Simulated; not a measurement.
## VBiO4: pressure series

Start from VBiO₄ (space group I4_1/a, No. 88; a = 5.166 Å, c = 11.779 Å).

Cell and atoms are relaxed at each pressure.

Level of theory: PBE (plane waves to 420 eV, PAW, no spin-orbit coupling), earlier PAW set.

| variant | band gap | density |
|---|---|---|
| base | 2.26 eV | 6.84 g/cm³ |
| pressure −2 GPa | ___ | ___ |
| pressure −1 GPa | ___ | 6.79 g/cm³ |
| pressure 1.8 GPa | 2.21 eV | ___ |
| pressure 4.2 GPa | 2.16 eV | 7.06 g/cm³ |
| pressure 9 GPa | 2.05 eV | 7.29 g/cm³ |

Q: What belongs in the blanks?

A: 
- pressure −2 GPa, band gap: 2.30 eV
- pressure −2 GPa, density: 6.73 g/cm³
- pressure −1 GPa, band gap: 2.28 eV
- pressure 1.8 GPa, density: 6.94 g/cm³

Spin-orbit coupling, missing from the scalar runs, can matter with Bi. Load acts through the strain it causes; cell and atoms are relaxed under it. Whether these cells are dynamically stable was not tested. No other phases were tried under pressure. Starting moments died away, wholly or in part, for the base; another magnetic solution may exist. All final runs are without spin polarisation.

The program is a quantum-chemistry and plane-wave code.
